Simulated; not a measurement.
For WTe₂ (P6₃/mmc, No. 194, 6 atoms in the cell; start mp-1019322; a measured phase of this formula has another space group), PBE-D3(BJ) (PAW) gives:

```
Quantity                Value
-------------------  --------
lattice constant a    3.500 Å
lattice parameter c  13.736 Å
```

What does HSE06 (PAW) give for the same quantities?


- lattice constant a: 3.521 Å (grows by 0.6 %)
- lattice parameter c: 15.200 Å (grows by 11 %)

Changes are worked out from the printed values. WTe₂ is layered, and HSE06 was run without a dispersion term, so it lacks the van der Waals attraction between the layers: its long c is no guide to the real layer spacing.

Unless a cell is named, each level is at its own relaxed cell (PBE-D3(BJ) 24.29, HSE06 27.19 Å³/atom).

Levels without +SOC leave out spin–orbit coupling, which shifts energies and cells of such heavy elements.

Caveats: a distance lies near a switch of the dispersion term, which can move the cell (PBE-D3(BJ)); the relaxation could not lower the start's symmetry, so the cell can be a saddle point above a distorted one (PBE-D3(BJ), HSE06). The program's density-functional and Hartree–Fock values are scalar-relativistic unless marked +SOC, with PAW data made under PBE.

A start named mp-… is a Materials Project structure, which need not be a measured phase.
